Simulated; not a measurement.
Consider HgSe in the zinc blende structure (space group F-43m, No. 216).

```
HgSe
1.0
    0.00000     3.03148     3.03148
    3.03148     0.00000     3.03148
    3.03148     3.03148     0.00000
Hg Se
1 1
Cartesian
  0.00000   0.00000   0.00000
  1.51574   1.51574   1.51574
```

Cartesian axes are those of the cell as printed.

Calculations: DFT with LDA, PAW potentials and a 420 eV plane-wave cutoff, no spin-orbit coupling.

For the base:

```
Property           Result
---------------  --------
Volume per atom  27.86 Å³
Pressure          0.0 GPa
```

Now apply this change: tensile biaxial strain of 3.00 % in the plane normal to [001], as in epitaxy on a mismatched substrate; the out-of-plane cell vector and the atoms relax.

Q: What happens to the volume per atom, pressure and energy relative to the base?

A: The volume per atom grows by 0.29 Å³ (27.86 Å³ → 28.15 Å³); the pressure (mean of the normal stresses, compression positive) goes from zero to -0.7 GPa; the energy rises by 5.8 meV/atom.

With Hg present, leaving out spin-orbit coupling can change the band edges. Whether these cells are dynamically stable was not tested. All final runs are without spin polarisation.
